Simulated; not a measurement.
Consider Ga2O3 in the corundum structure (space group R-3c, No. 167; a = 5.058 Å, c = 13.623 Å (hexagonal axes)). Axes: x lies along a and z along c of the hexagonal cell.

The values are results of Kohn–Sham DFT with the PBE functional, run with PAW and 420 eV plane waves, scalar-relativistic without spin-orbit coupling, not measurements.

Strains are applied to the cell and any free atomic positions relax.

One change was made to it. Results:

```json
[
 {"quantity": "energy relative to the base (free energy F)", "base": "0 meV/atom", "after": "+2.3 meV/atom"},
 {"quantity": "electron mass", "base": "0.21 mₑ (at Γ)", "after": "0.21 mₑ (at Γ)"}
]
```

Problem. Which of these changes matches the shifts?
(A) tensor shear ε_xz = +0.80 %
(B) tensor shear ε_xz = +2.00 %
(C) tensor shear ε_xz = +0.40 %
(D) tensor shear ε_xz = +1.60 %

Solution. D, tensor shear ε_xz = +1.60 %. For comparison, the energy relative to the base in the other runs: tensor shear ε_xz = +0.80 % gives +0.6 meV/atom; tensor shear ε_xz = +2.00 % gives +3.6 meV/atom; tensor shear ε_xz = +0.40 % gives +0.1 meV/atom.

The levels and masses belong to the bands next to the band gap. Masses are band curvatures over ±0.01 Å⁻¹ around the edge. Whether these cells are dynamically stable was not tested.
